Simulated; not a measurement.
Antifluorite Na2S was calculated with PBEsol-D3(BJ) (plane waves, PAW).

Numerical settings: plane-wave cutoff 520 eV, 10×10×10 k mesh, Fermi–Dirac smearing 0.01 eV, scalar-relativistic PAW data made under PBE.

Cell (relaxed at this level):

```
CELL_PARAMETERS angstrom
      0.00000     3.19007     3.19007
      3.19007     0.00000     3.19007
      3.19007     3.19007     0.00000
ATOMIC_POSITIONS crystal
  Na 0.25000 0.25000 0.25000
  Na 0.75000 0.75000 0.75000
  S  0.00000 0.00000 0.00000
```

Task: Estimate the bulk modulus, band gap and pressure derivative B′ of the bulk modulus that the calculation returns.

Result: 
- bulk modulus: 33.7 GPa
- band gap: 2.62 eV (direct)
- pressure derivative B′ of the bulk modulus: 4.3

Static lattice: no zero-point or thermal effects.
